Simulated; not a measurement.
Band offset of GaP/InP (001) on GaP by the potential line-up, from a (001) superlattice of 6 double layers of GaP and 6 of InP (both in the zinc blende type), in-plane lattice that of GaP strained by -2 %; the cell holds Ga6P12In6. The bulk edges are those of GaP and InP each strained to this same in-plane lattice, with the height along (001) relaxed; InP is strongly compressed in the plane, so its edges and gap aren't those of unstrained InP. Offsets are the edge of InP less that of GaP.

Levels used, each named beside its values: PBE (plane waves to 420 eV, PAW); HSE06 (plane waves to 420 eV, PAW); HSE06 with spin-orbit coupling (plane waves to 420 eV, PAW). Geometries and values that name no level are of the first. Values not marked SOC have no spin–orbit coupling; PBE gaps are too small against experiment. Its k-point mesh 6×6×1, Fermi–Dirac width 0.01 eV. HSE06 ran on meshes of its own (5×5×1, 5×5×4, 5×5×3); its edges and gaps are taken over the mesh and over extra points off it, mostly where PBE has its edges.

```json
[
 {"quantity (eV)": "valence edge over the bulk's mean potential (HSE06)", "GaP": "3.212", "InP": "4.227"},
 {"quantity (eV)": "conduction edge over the same (HSE06)", "GaP": "5.310", "InP": "5.369"}
]
```

In the superlattice the mean electrostatic potential energy in InP lies -0.546 eV against that in GaP (PBE).

**Question.** Work out the offsets and the type of alignment.

**Answer.** Valence: 4.227 − (3.212) + (-0.546) = +0.47 eV. Conduction: 5.369 − (5.310) + (-0.546) = -0.49 eV. The junction is type I (straddling).
